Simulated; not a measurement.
Results of PBE-D3(BJ) (PAW) for zinc-blende ZnO (metastable phase).

Run with plane-wave cutoff 520 eV, 12×12×12 k mesh, Fermi–Dirac smearing 0.01 eV, scalar-relativistic PAW data made under PBE.

The direct gap at Γ against volume; x = 100 ln(V/12.037 Å³). One gap is withheld.

```
V (Å³/atom)      x  gap (eV)
-----------  -----  --------
11.315       -6.19         ?
11.556       -4.08     0.730
11.797       -2.01     0.702
12.037        0.00     0.674
12.278        1.98     0.647
12.519        3.93     0.620
12.760        5.83     0.593
```

Question: Fit a straight line to the rows shown, give the volume deformation potential and predict the withheld gap.

Answer: Means of the 6 rows: x̄ = 0.942, ȳ = 0.6610 eV. Σ(x − x̄)(y − ȳ) = -0.9492 and Σ(x − x̄)² = 68.720, so the slope is -0.0138 eV per unit of x, and dE_g/d ln V = -1.4 eV. At x = -6.19: 0.6610 + (-0.0138) × (-6.19 − (0.942)) = 0.759 eV. The run gives 0.758 eV, 0.001 eV below the line.

Measured, for comparison: band gap 3.27 eV (temperature not stated, no zero-point or thermal correction, thin film (phase not grown in bulk); the source names no primary; as tabulated in Aras and Kılıç (2014), arXiv:1312.4272). Computed (rounded) less measured: band gap -2.60 eV.

The program is a code for electronic structure.
